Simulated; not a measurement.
**How far PBE and r2SCAN part for LiH, Li interstitial (started 1.42 Å from the nearest host atom)**

The parent structure is a 16-atom supercell of LiH in the rock salt structure (space group Fm-3m, No. 225; a = 4.007 Å) at its relaxed geometry.

(Cell as relaxed with PBE.)

Levels (PAW): PBE (420 eV, no spin-orbit coupling); r2SCAN (500 eV, spin-orbit coupling left out).

Each level relaxes its own structure.

Modification: a neutral Li interstitial (started 1.42 Å from the nearest host atom), atoms relaxed at fixed cell, starting from a slightly rattled geometry.

```csv
quantity,PBE,r2SCAN
final site of the added atom,4 H at 1.67–1.85 Å,4 H at 1.67–1.85 Å
pressure,6.6 GPa,6.6 GPa
largest displacement of a host atom from its site in the perfect cell,0.90 Å,0.88 Å
```

The two agree on the final site of the added atom and pressure. Neither level is exact; r2SCAN is the comparison here, not a measurement.

In so small a cell the defect repeats every few ångströms: this is an ordered compound, not a dilute defect. A case with no gap was solved on a k-mesh chosen for an insulator, which is coarse for it. Seeded moments were not kept for Li interstitial (started 1.42 Å from the nearest host atom).
